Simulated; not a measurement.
**Response to strain in Cs2AgBiBr6**

Consider Cs2AgBiBr6 (space group Fm-3m, No. 225; a = 11.477 Å). Axes: x, y, z lie along the cube axes.

Strains are applied to the cell and any free atomic positions relax; under biaxial strain the out-of-plane vector relaxes too.

All numbers come from PBE, without spin-orbit coupling.

Notes on the quantities. pressure: mean of the normal stresses, compression positive; energy relative to the base: free energy F.

```tsv
variant	pressure	band gap	energy relative to the base	smallest direct gap
base	0.00 GPa	1.32 eV	0 meV/atom	2.30 eV
biaxial strain −4.07 %, plane normal [001], relaxed out of plane	1.37 GPa	1.04 eV	+17 meV/atom	2.23 eV
biaxial strain −0.96 %, plane normal [110], relaxed out of plane	0.19 GPa	1.25 eV	+0.6 meV/atom	2.30 eV
isotropic strain −3.34 %	2.81 GPa	1.15 eV	+29 meV/atom	2.33 eV
uniaxial strain ε_yy = −0.57 %	0.12 GPa	1.29 eV	+0.1 meV/atom	2.31 eV
uniaxial strain ε_zz = −3.52 %	0.90 GPa	1.13 eV	+5.7 meV/atom	2.36 eV
uniaxial strain ε_zz = +0.39 %	___	1.32 eV	+0.1 meV/atom	2.30 eV
```

### Question
Some entries are withheld; estimate them.

### Answer

- uniaxial strain ε_zz = +0.39 %, pressure: -0.08 GPa

With Bi present, leaving out spin-orbit coupling can change the band edges. Whether these cells are dynamically stable was not tested.
